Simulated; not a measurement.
Step 1 of the relaxation of N vacancy + 1 H in wurtzite GaN, charge 0: positions (Å) and forces (eV/Å). Level of theory: PBE, PAW (plane waves to 420 eV). Γ-point k-points, no spin polarisation. The relaxation began from the geometry relaxed at the charge before, with small random moves. Other starts of this defect can end lower.

```
192
Lattice="12.8739 0.0000 0.0000 0.0000 11.1491 0.0000 0.0000 0.0000 15.7293" Properties=species:S:1:pos:R:3:forces:R:3 pbc="T T T"
Ga     0.0099     1.8263     5.2467    0.1240    0.7259    0.3463
Ga    -0.0004     3.9206     2.6696   -0.4475   -0.3233    0.8435
Ga     1.7628     0.8188     2.7136    0.1903   -0.0654   -0.6251
Ga     1.6271     4.6499     5.2649   -0.0333    0.0566    0.0486
N     -0.0068     3.7237     4.6360    0.1336   -0.2643   -0.7737
N      1.6343     0.9541     4.6020   -0.3305   -0.4681    0.0540
N      1.5766     4.6454     1.9733    0.7585   -0.0619   -0.4174
Ga    -0.0043     1.8592    10.4841    0.0616    0.0712   -0.0874
Ga    -0.0039     3.7161     7.8686    0.0390    0.0200   -0.0112
Ga     1.6110     0.9302     7.8668   -0.0167   -0.0091    0.1230
Ga     1.6164     4.6570    10.4730   -0.0354   -0.0670    0.0158
N      0.0027     1.8592     7.2115   -0.0479   -0.1115    0.0113
N      0.0002     3.7226     9.8452   -0.0250   -0.0718    0.0208
N      1.6090     0.9363     9.8465   -0.0227   -0.0880   -0.0174
N      1.6037     4.6471     7.2197    0.1264   -0.0189    0.1199
Ga    -0.0188     1.8343    15.3874    0.8344    0.4691   -0.0893
Ga     0.0020     3.7466    13.0579   -0.0537   -0.0480   -0.0937
Ga     1.6411     0.9163    13.0538   -0.1278   -0.1711    0.1630
Ga     1.6453     4.6845    15.7049   -0.5175   -0.4688    0.0802
N     -0.0026     1.8545    12.4821    0.0471    0.0577    0.0915
N     -0.0278     3.7482    15.0607    0.7764   -0.6177    0.1894
N      1.6418     0.8923    15.0903   -0.4224    0.4844   -0.0675
N      1.6127     4.6558    12.4573    0.0934   -0.0743   -0.0100
Ga     0.0001     7.4281     5.2574    0.0080   -0.0530   -0.1067
Ga    -0.0313     9.2933     2.6476    0.3124   -0.3689   -0.2278
Ga     1.6203     6.5252     2.6242   -0.1921    0.1967    0.1747
Ga     1.6091    10.1998     5.2577    0.0391   -0.0076    0.0924
N     -0.0014     7.4285     1.9742    0.0389    0.1836   -0.0143
N     -0.0002     9.2920     4.5934   -0.0033    0.0571    0.2197
N      1.6097     6.4964     4.5954   -0.0207    0.0805   -0.0324
N      1.5935    10.1921     1.9490   -0.1365    0.3532    0.5943
Ga    -0.0014     7.4349    10.4864    0.0291   -0.0410   -0.0808
Ga     0.0023     9.2858     7.8729    0.0056    0.0557   -0.0507
Ga     1.6159     6.5095     7.8662   -0.1022   -0.0744    0.0230
Ga     1.6114    10.2134    10.4801    0.0383    0.0942   -0.0677
N     -0.0029     7.4351     7.2214    0.0979   -0.0043   -0.0344
N      0.0003     9.2958     9.8367   -0.0176   -0.0746    0.0777
N      1.6152     6.5074     9.8391   -0.1228    0.0652   -0.0303
N      1.6086    10.2207     7.2164   -0.0044    0.0186    0.0219
Ga    -0.0028     7.4331    15.7212   -0.1283   -0.1389    0.0943
Ga    -0.0036     9.2832    13.0917    0.1118    0.0607    0.0823
Ga     1.6142     6.5084    13.1024    0.0105    0.1041   -0.1388
Ga     1.5908    10.1799    15.7328    0.4326    0.1989   -0.3500
N     -0.0038     7.4346    12.4624    0.0937   -0.0597   -0.0338
N      0.0013     9.2917    15.0832   -0.1845   -0.1266   -0.1931
N      1.6057     6.4998    15.0767    0.0764    0.3106    0.0117
N      1.6079    10.2079    12.4535    0.0354    0.0348    0.0520
Ga     3.2309     1.8703     5.2614    0.3403    0.2341    0.1253
Ga     3.1970     3.7200     2.6335    0.4033   -0.0658    0.0199
Ga     4.8542     0.9243     2.6270    0.0536   -0.1482    0.0163
Ga     4.8385     4.6500     5.2491   -0.0372    0.0531   -0.0966
N      3.2262     1.8378     1.9623   -0.4260    0.4083    0.1401
N      3.2207     3.7233     4.6000   -0.0429   -0.0935   -0.0811
N      4.8201     0.9316     4.5930    0.1077    0.0568    0.0142
N      4.8239     4.6407     1.9701   -0.2407   -0.0272    0.0232
Ga     3.2256     1.8631    10.4800    0.0096    0.0172   -0.1163
Ga     3.2277     3.7168     7.8713   -0.1371    0.0334   -0.0723
Ga     4.8303     0.9264     7.8606    0.0351   -0.0140    0.1360
Ga     4.8337     4.6505    10.4761   -0.0501    0.0036    0.0477
N      3.2218     1.8563     7.2228   -0.0777    0.0499   -0.0616
N      3.2208     3.7240     9.8365    0.0068   -0.0775    0.0604
N      4.8273     0.9254     9.8385    0.0164    0.0941   -0.0376
N      4.8287     4.6434     7.2116   -0.0247    0.0703    0.0482
Ga     3.2291     1.9066    15.7147    0.0954   -0.8192    0.0111
Ga     3.2304     3.7226    13.0939   -0.1083   -0.0296   -0.0684
Ga     4.8335     0.9305    13.1003    0.0826   -0.1013   -0.0119
Ga     4.8289     4.6514    15.7210    0.2258    0.1116    0.0511
N      3.2214     1.8601    12.4557    0.0980    0.1201    0.0340
N      3.2206     3.7203    15.0829   -0.0974    0.2614   -0.1408
N      4.8299     0.9329    15.0765   -0.1544    0.0927    0.0733
N      4.8289     4.6421    12.4550   -0.0018    0.0825    0.0124
Ga     3.2213     7.4288     5.2467   -0.0307    0.0734   -0.0136
Ga     3.2350     9.2738     2.6209    0.0551   -0.0501    0.0798
Ga     4.8350     6.4991     2.6232   -0.0076    0.0282   -0.0182
Ga     4.8273    10.2251     5.2477    0.0772   -0.0436    0.0076
N      3.2103     7.4265     1.9657    0.1241   -0.0222    0.0013
N      3.2155     9.2986     4.5950   -0.0245   -0.0788   -0.0972
N      4.8247     6.5085     4.5956    0.0623   -0.0568   -0.0388
N      4.8252    10.2190     1.9739    0.0259    0.0111   -0.0279
Ga     3.2227     7.4312    10.4773    0.0050    0.0563    0.0718
Ga     3.2213     9.2843     7.8664    0.0511    0.1401    0.0396
Ga     4.8283     6.5054     7.8595    0.0015   -0.0179    0.1000
Ga     4.8251    10.2206    10.4829    0.0659    0.0245   -0.0262
N      3.2148     7.4378     7.2147    0.0693   -0.0733   -0.0147
N      3.2219     9.2911     9.8419   -0.0826   -0.0293   -0.1039
N      4.8254     6.5043     9.8409    0.0838    0.0247   -0.1280
N      4.8281    10.2252     7.2176   -0.0540   -0.0934   -0.0571
Ga     3.2244     7.4389    15.7164    0.0070    0.0140   -0.0382
Ga     3.2296     9.2825    13.0948   -0.0410    0.0599    0.0659
Ga     4.8307     6.5048    13.0941   -0.0007   -0.0303    0.0786
Ga     4.8356    10.2209    15.7228   -0.0868    0.0700   -0.0375
N      3.2243     7.4319    12.4546   -0.0983   -0.0498    0.0220
N      3.2213     9.2913    15.0772   -0.1011    0.0079    0.0497
N      4.8239     6.5099    15.0788    0.0243   -0.1247   -0.0390
N      4.8296    10.2190    12.4536   -0.0275    0.0653    0.0783
Ga     6.4398     1.8681     5.2433   -0.0831   -0.0899    0.1026
Ga     6.4385     3.7278     2.6186   -0.0860   -0.1248    0.0128
Ga     8.0231     0.9266     2.6259    0.1859    0.0012   -0.0875
Ga     8.0353     4.6503     5.2486    0.0421    0.1420   -0.0098
N      6.4380     1.8606     1.9684    0.0308    0.1360   -0.0553
N      6.4409     3.7165     4.5896   -0.0443    0.0511   -0.0106
N      8.0491     0.9375     4.5901    0.0910   -0.0679    0.0743
N      8.0490     4.6494     1.9738    0.0088   -0.0405   -0.0439
Ga     6.4399     1.8606    10.4767   -0.1032   -0.0079    0.0816
Ga     6.4335     3.7186     7.8613    0.0886   -0.0448    0.0570
Ga     8.0431     0.9224     7.8693   -0.0240    0.0863   -0.0412
Ga     8.0402     4.6547    10.4841   -0.0024   -0.0578   -0.0951
N      6.4369     1.8573     7.2196    0.0489    0.0409   -0.0923
N      6.4316     3.7174     9.8362    0.1203    0.0039   -0.0377
N      8.0463     0.9266     9.8403   -0.0107    0.0639   -0.0776
N      8.0466     4.6485     7.2107   -0.0048   -0.0677    0.0820
Ga     6.4368     1.8628    15.7094    0.0558   -0.0671    0.0618
Ga     6.4364     3.7224    13.0969    0.0135   -0.1333    0.0601
Ga     8.0420     0.9300    13.0977   -0.0700   -0.1026    0.0625
Ga     8.0431     4.6540    15.7247   -0.0657   -0.0214   -0.0269
N      6.4421     1.8594    12.4593   -0.0718    0.0559   -0.0687
N      6.4364     3.7139    15.0796    0.0122    0.1491   -0.0155
N      8.0526     0.9325    15.0814    0.2051    0.0844    0.0287
N      8.0421     4.6434    12.4547    0.0689    0.0793    0.0560
Ga     6.4334     7.4418     5.2451    0.0456   -0.0752    0.0067
Ga     6.4395     9.2843     2.6164   -0.0058    0.0716    0.0800
Ga     8.0414     6.4989     2.6205   -0.0032    0.1460    0.0222
Ga     8.0466    10.2197     5.2432   -0.1076    0.0600    0.0647
N      6.4415     7.4363     1.9699   -0.0714   -0.1061   -0.0060
N      6.4359     9.2905     4.5938    0.0005    0.1255   -0.0442
N      8.0482     6.5109     4.5875   -0.0918   -0.1055    0.0883
N      8.0504    10.2278     1.9698   -0.0296   -0.0463    0.0220
Ga     6.4372     7.4413    10.4797   -0.0501   -0.0187    0.0314
Ga     6.4357     9.2904     7.8586    0.0030    0.0283    0.0828
Ga     8.0478     6.5026     7.8613   -0.0402    0.0559    0.0405
Ga     8.0410    10.2255    10.4787    0.0082   -0.1195    0.0527
N      6.4346     7.4356     7.2185    0.0489   -0.0405   -0.0730
N      6.4340     9.2971     9.8341    0.0230   -0.0275   -0.0130
N      8.0404     6.5073     9.8357    0.0689   -0.0129   -0.0079
N      8.0474    10.2244     7.2181    0.0125   -0.0510   -0.0827
Ga     6.4338     7.4350    15.7250    0.0261    0.0472   -0.0680
Ga     6.4358     9.2851    13.0959   -0.0077    0.0672    0.0798
Ga     8.0480     6.5035    13.1006   -0.0601    0.0253   -0.0616
Ga     8.0482    10.2209    15.7213   -0.0738    0.1056    0.0165
N      6.4341     7.4336    12.4619    0.0886   -0.0637   -0.1050
N      6.4421     9.2944    15.0771   -0.0045   -0.0366    0.0131
N      8.0437     6.5053    15.0734    0.0050   -0.0057    0.0853
N      8.0419    10.2176    12.4559    0.0612    0.0806    0.0162
Ga     9.6406     1.8759     5.2643    0.0451   -0.0842    0.0228
Ga     9.6330     3.7400     2.6672    0.3271   -0.0431   -0.5123
Ga    11.1243     0.8640     2.7193    0.0493   -0.2893   -0.5109
Ga    11.2478     4.6503     5.2624    0.0004    0.1713    0.0887
N      9.6846     1.8833     1.9930   -0.2360    0.0112   -0.3244
N      9.6568     3.7184     4.6026   -0.0589    0.0648    0.1731
N     11.2993     0.9471     4.6074   -0.5042   -0.3235    0.1935
N     11.2811     4.6457     1.9364   -0.4941   -0.1410    0.3630
Ga     9.6435     1.8623    10.4715    0.0779    0.0075    0.0335
Ga     9.6554     3.7188     7.8672   -0.0703    0.0608    0.0602
Ga    11.2586     0.9276     7.8748    0.1730    0.0229   -0.0152
Ga    11.2571     4.6570    10.4751    0.0519   -0.0757    0.0362
N      9.6609     1.8604     7.2239   -0.0828   -0.0426   -0.0384
N      9.6556     3.7170     9.8428   -0.0845    0.0482   -0.0706
N     11.2616     0.9292     9.8490   -0.0038    0.0180   -0.0365
N     11.2612     4.6478     7.2211    0.0278    0.0130    0.0307
Ga     9.6670     1.8916    15.7018   -0.4793   -0.3140    0.4626
Ga     9.6500     3.7218    13.0903   -0.0545   -0.0330    0.0314
Ga    11.2378     0.9182    13.0550    0.0284   -0.0214    0.0183
Ga    11.2544     4.6235    15.6963   -0.1784    0.6708    0.1472
N      9.6485     1.8587    12.4510    0.0311    0.0608    0.0933
N      9.6571     3.7216    15.0817   -0.1449    0.0024   -0.2230
N     11.2551     0.9131    15.1128   -0.2489   -0.0506   -0.4646
N     11.2565     4.6497    12.4604    0.0293    0.0349   -0.1203
Ga     9.6450     7.4334     5.2492    0.0972    0.0108   -0.0040
Ga     9.6348     9.2754     2.6294   -0.0603    0.0470   -0.0167
Ga    11.2559     6.5293     2.6246    0.0692   -0.0449   -0.0643
Ga    11.2652    10.2039     5.2678   -0.0206   -0.0232   -0.0387
N      9.6573     7.4316     1.9713   -0.0452   -0.0119   -0.0964
N      9.6542     9.2975     4.5934    0.0910    0.0013    0.0806
N     11.2640     6.5052     4.5895   -0.0211   -0.0417    0.0792
N     11.2640    10.2142     1.9964   -0.0376    0.3944   -0.4941
Ga     9.6498     7.4394    10.4793    0.0219   -0.1152    0.0054
Ga     9.6521     9.2939     7.8674   -0.0243   -0.0737    0.0123
Ga    11.2657     6.5113     7.8647   -0.0466   -0.0804    0.0303
Ga    11.2636    10.2175    10.4794   -0.0605   -0.0349   -0.0636
N      9.6593     7.4357     7.2184   -0.0599    0.0238   -0.0382
N      9.6521     9.2873     9.8389    0.0424    0.1505   -0.0169
N     11.2646     6.5039     9.8337   -0.0170    0.1196    0.0676
N     11.2685    10.2198     7.2247   -0.0349    0.0518   -0.0190
Ga     9.6461     7.4365    15.7147    0.1194   -0.1535    0.0642
Ga     9.6466     9.2909    13.0960   -0.0625   -0.0752   -0.0181
Ga    11.2649     6.5083    13.0993   -0.1136    0.0284    0.0987
Ga    11.2535    10.1951    15.6802    0.1762   -0.0202    0.7727
N      9.6550     7.4370    12.4552    0.0161   -0.0384    0.0337
N      9.6601     9.2942    15.0838   -0.1730   -0.0711   -0.1869
N     11.2629     6.4994    15.0831   -0.0141   -0.0183   -0.0526
N     11.2642    10.2152    12.4588   -0.0408    0.0107    0.0535
H     -0.0403     1.8303     2.1533    0.0503   -0.0144    0.0361
```

The cell's energy here lies 0.34 eV above the relaxed end, reached after 7 steps.
